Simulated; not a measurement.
```yaml
crystal:
  lattice:
    - [4.71039, 0.00000, 0.00000]
    - [0.00000, 6.65201, 0.00000]
    - [0.00000, 0.00000, 31.36894]
  atoms:
    - { symbol: Sn, position: [0.00000, 0.00219, 0.00240] }
    - { symbol: Sn, position: [0.50000, 0.25687, 0.99939] }
    - { symbol: Sn, position: [0.50000, 0.49443, 0.07627] }
    - { symbol: Sn, position: [0.00000, 0.74639, 0.07700] }
    - { symbol: Sn, position: [0.00000, 0.99819, 0.15174] }
    - { symbol: Sn, position: [0.50000, 0.24818, 0.15182] }
    - { symbol: Sn, position: [0.50000, 0.49843, 0.22675] }
    - { symbol: Sn, position: [0.00000, 0.74794, 0.22675] }
    - { symbol: Sn, position: [0.00000, 0.99819, 0.30176] }
    - { symbol: Sn, position: [0.50000, 0.24818, 0.30168] }
    - { symbol: Sn, position: [0.50000, 0.49443, 0.37723] }
    - { symbol: Sn, position: [0.00000, 0.74639, 0.37650] }
    - { symbol: Sn, position: [0.00000, 0.00219, 0.45109] }
    - { symbol: Sn, position: [0.50000, 0.25687, 0.45411] }
    - { symbol: Ga, position: [0.50000, 0.50564, 0.52274] }
    - { symbol: Sb, position: [0.00000, 0.73894, 0.52478] }
    - { symbol: Ga, position: [0.00000, 0.01005, 0.59124] }
    - { symbol: Sb, position: [0.50000, 0.24696, 0.59080] }
    - { symbol: Ga, position: [0.50000, 0.50680, 0.65887] }
    - { symbol: Sb, position: [0.00000, 0.74606, 0.65861] }
    - { symbol: Ga, position: [0.00000, 0.00652, 0.72675] }
    - { symbol: Sb, position: [0.50000, 0.24573, 0.72675] }
    - { symbol: Ga, position: [0.50000, 0.50680, 0.79462] }
    - { symbol: Sb, position: [0.00000, 0.74606, 0.79488] }
    - { symbol: Ga, position: [0.00000, 0.01005, 0.86226] }
    - { symbol: Sb, position: [0.50000, 0.24696, 0.86270] }
    - { symbol: Ga, position: [0.50000, 0.50564, 0.93076] }
    - { symbol: Sb, position: [0.00000, 0.73894, 0.92872] }
```

Methods: PBE (plane waves to 420 eV, PAW); r2SCAN (plane waves to 500 eV, PAW); HSE06 (plane waves to 420 eV, PAW); HSE06 with spin-orbit coupling (plane waves to 420 eV, PAW). Geometries and values that name no level are of the first. Values not marked SOC have no spin–orbit coupling. Its k-point mesh 7×5×1, Fermi–Dirac width 0.01 eV. HSE06 ran on meshes of its own (4×3×1); its edges and gaps are taken over the mesh and over extra points off it, mostly where PBE has its edges.

Problem. This cell holds two materials in layers. Name them, and give its gap.

Solution. A (110) superlattice of 7 layers of Sn and 7 of GaSb (Sn in the diamond type, GaSb in the zinc blende type), in-plane lattice that of Sn; the cell holds Sn14Ga7Sb7; the substrate's cell, relaxed on its own mesh, departs from cubic by 0.1 %.
The strain of bulk GaSb held on this lattice, in plane and along the normal is +7.18 and +7.03 %, then -3.20 %, the PBE gap of the superlattice over the mesh and listed points off it is closed, bands overlapping by 0.3 eV and the HSE06 gap of the superlattice over the mesh and listed points off it is 0.05 eV. The r2SCAN gap of the superlattice over the mesh and listed points off it comes out as closed, bands overlapping by 0.2 eV. The HSE06+SOC gap of the superlattice over the mesh and listed points off it comes out as under 0.05 eV. Both HSE06 gaps are upper bounds from a coarse mesh and a few more points: they are too small to tell a narrow-gap semiconductor from a semimetal.
